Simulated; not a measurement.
Consider the following.

```yaml
crystal:
  lattice:
    - [4.19154, 0.00000, 0.00000]
    - [0.00000, 4.19154, 0.00000]
    - [2.09577, -2.09577, 2.88872]
  atoms:
    - { symbol: Mo, position: [0.00000, 0.00000, 0.00000] }
    - { symbol: S, position: [0.75000, 0.75000, 0.50000] }
    - { symbol: S, position: [0.25000, 0.25000, 0.50000] }
```

Spin-polarised, with starting moments of sign Mo+ S0 S0.

A single point on hypothetical fluorite MoS2 with a change (biaxial strain +1.41 %, plane normal [001], relaxed out of plane), its geometry relaxed with PBEsol.

Method: r2SCAN (plane waves to 500 eV, PAW, no spin-orbit coupling). Settings: 17×17×17 k-points, 0.1 eV Fermi–Dirac smearing.

Q: What is the computed band gap?

A: Zero.

Q: What is the computed pressure?

A: 6.0 GPa.

The magnetic state is the one reached from the starting moments; the real material's order can differ, and small cells can't hold many antiferromagnetic ones. Single points use the geometry relaxed with PBEsol. Whether these cells are dynamically stable was not tested. The cell was made from MoS2 in the fluorite structure (space group Fm-3m, No. 225; ferromagnetic; a hypothetical phase, not in the database extracts checked) by this change: biaxial strain +1.41 %, plane normal [001], relaxed out of plane.

The program is an electronic-structure code.
